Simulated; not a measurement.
## How far PBE and PBEsol part for Te, pressure 2.1 GPa

Base system: Te (space group P3_121, No. 152; a = 4.521 Å, c = 5.955 Å; made of chains).

(Cell as relaxed with PBE.)

Levels (PAW, earlier PAW set): PBE (420 eV, no spin-orbit coupling); PBEsol (420 eV, no spin-orbit coupling).

Each level relaxes its own structure.

```json
[
 {"base": "volume per atom", "PBE": "35.14 Å³", "PBEsol": "32.04 Å³"},
 {"base": "lattice parameter a", "PBE": "4.521 Å", "PBEsol": "4.317 Å"},
 {"base": "band gap", "PBE": "0.23 eV", "PBEsol": "zero"}
]
```

Perturbation: a hydrostatic pressure of 2.1 GPa.

```json
[
 {"quantity": "volume per atom", "PBE": "32.38 Å³", "PBEsol": "30.39 Å³"},
 {"quantity": "band gap", "PBE": "zero", "PBEsol": "zero"}
]
```

PBE's volume per atom lies 1.99 Å³ above PBEsol's (6.6 %); the two agree on the band gap. Neither level is exact; PBEsol is the comparison here, not a measurement.

With Te present, leaving out spin-orbit coupling can change the band edges. Load acts through the strain it causes; cell and atoms are relaxed under it. No phonon test of stability was made. No dispersion term is included, though the crystal is made of layers, chains or molecules, so its spacings can come out too wide. Gaps under 0.05 eV, about the width of the smearing, are given as zero. The zero or small gap of Te can change with the level of theory.
